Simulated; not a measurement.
## SiSn (model structure, started from the CsCl type, Pm-3m, No. 221, 2 atoms in the cell): properties by level of theory

```csv
level (code),equilibrium lattice constant a (Å),formation enthalpy (eV/atom)
PBE,3.496,0.450
PBEsol,3.444,0.385
PBE-D3(BJ),3.443,0.403
```

Formation enthalpies are static-lattice 0 K values against β-Sn (white tin) and diamond-type Si.

Caveats: a distance lies near a switch of the dispersion term, which can move the cell (PBE-D3(BJ)). The program's density-functional and Hartree–Fock values are scalar-relativistic unless marked +SOC, with PAW data made under PBE.

A model structure was made by putting elements into a prototype or built by hand; it is no filed structure, need not be a known phase, and can be a saddle point held by its symmetry.

The program is a code for electronic structure.
